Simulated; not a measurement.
Levels about the gap of amorphous Si₃₂N₄₀H₁₂ (84 atoms in a cell of 885 Å³, 2.76 g/cm³; zone centre alone, so wide bands show as single levels with stretches between that a denser mesh fills), at the geometry that PBE relaxed, where it gives 0.0 GPa on a denser mesh. The participation number counts the atoms over which a state spreads; weights are charges in smoothed Voronoi cells. The levels come from a single point, so bond lengths are those of that geometry. Method of the levels: r2SCAN, scalar-relativistic without spin-orbit coupling. Sampling: the zone centre alone; Fermi-Dirac width 0.01 eV; collinear spin, started from moments on atoms (at the end a net moment of 0.0 μB, with unpaired spins of both signs, a broken-symmetry state; no other order was tried). The levels next to the Fermi energy are largest on Si atoms with 3 neighbours, so the level spacing there parts defect states and needn't be the band gap. At PBE the levels at both edges of the gap are localised (band-tail or defect states), and the nearest spread-out levels lie 1.9 eV apart at the zone centre.

It comes from a melt-quench run on a machine-learned potential (CHGNet), relaxed afterwards by DFT. N atoms were pushed apart under 1.9 Å during the dynamics, to hinder bonds among them. The hot cell started wider than the set density and was brought back towards it in steps. It is the lowest in DFT energy of 2 quenches. It is a model cell: composition and starting density were chosen by hand, and all elements were melted together. No dispersion term was used. Its density started from a set value of 2.76 and ended at 2.76 g/cm³. The quench (nominally 500 K/ps over its main leg) was far faster than any real one, so the model tends to hold more defects than a real film. One small periodic cell is one sample of the glass; other quenches scatter about these values. The volume was free in the relaxation, at fixed shape. Stress components on the final sampling reach 2.6 GPa. On a 2×2×2 Γ-centred mesh force components of up to 0.16 eV/Å stay, since the relaxation ran on the zone centre alone.

```csv
"E - E(highest filled), eV",filling,spin,participation number,largest on,weight Si,weight N,weight H
-1.53,filled,up,10.8,"Si, 4 neighbours",0.37,0.58,0.05
-0.95,filled,dn,15.1,"Si, 3 neighbours",0.58,0.34,0.08
-0.89,filled,up,10.1,"Si, 3 neighbours",0.59,0.31,0.10
-0.87,filled,up,6.1,"Si, 3 neighbours",0.63,0.33,0.04
-0.79,filled,dn,13.5,"Si, 3 neighbours",0.60,0.35,0.05
0.00,filled,dn,7.4,"Si, 3 neighbours",0.64,0.26,0.11
0.00,filled,up,7.4,"Si, 3 neighbours",0.63,0.26,0.11
0.74,empty,dn,8.2,"Si, 3 neighbours",0.65,0.31,0.04
1.13,empty,up,7.2,"Si, 3 neighbours",0.62,0.36,0.02
1.32,empty,up,22.9,"Si, 4 neighbours",0.54,0.41,0.05
1.33,empty,dn,21.3,"Si, 4 neighbours",0.53,0.42,0.05
1.59,empty,up,16.3,"Si, 4 neighbours",0.56,0.34,0.10
1.66,empty,dn,17.6,"Si, 4 neighbours",0.57,0.34,0.10
2.07,empty,up,48.5,"Si, 4 neighbours",0.55,0.36,0.09
```

Most localised among these is the filled level at -0.87 eV, on a Si atom, which has 3 neighbours (N 1.84 Å, N 1.86 Å, Si 2.24 Å).
